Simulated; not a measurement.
Starting structure for a constructed model of the (0001) surface of hcp Os, a pseudomorphic layer of Ir in the host's stacking (bottom of the slab: a bare face, its two planes held).

```yaml
crystal:
  lattice:
    - [2.75423, 0.00000, 0.00000]
    - [-1.37712, 2.38523, 0.00000]
    - [0.00000, 0.00000, 29.50000]
  atoms:
    - { symbol: Os, position: [0.66667, 0.33333, 0.27331] }
    - { symbol: Os, position: [0.33333, 0.66667, 0.34698] }
    - { symbol: Os, position: [0.66667, 0.33333, 0.42065] }
    - { symbol: Os, position: [0.33333, 0.66667, 0.49432] }
    - { symbol: Os, position: [0.66667, 0.33333, 0.56799] }
    - { symbol: Os, position: [0.33333, 0.66667, 0.64166] }
    - { symbol: Ir, position: [0.66667, 0.33333, 0.72669] }
```

Computed with PBE (plane waves to 420 eV, PAW).

Set-up: 7 atoms, 13.4 Å thick at the start; mesh 16x16x1; 0.1 eV smearing; dipole correction on; 2 atoms held, the rest relaxed; start symmetry kept, larger cells not searched; no spin, no spin-orbit, no U. Held atoms (counted from 1): 1, 2.

Question: Which atoms move most when this structure relaxes, how far, and what energy is gained?

Answer: the energy falls by 0.47 eV. It is one candidate, not shown to be the stable structure of the face. Moves over a fifth of the largest (Å, atoms counted from 1):

```csv
atom,Δx,Δy,Δz
Ir7,0.00,0.00,-0.38
```

Path of the relaxation:

| step | E − E_final (eV) | largest force component (eV/Å) |
|---|---|---|
| 1 | 0.474 | 1.957 |
| 2 | 0.056 | 0.747 |
| 3 | 0.006 | 0.347 |
| 4 | 0.000 | 0.017 |
| 5 | 0.000 | 0.018 |
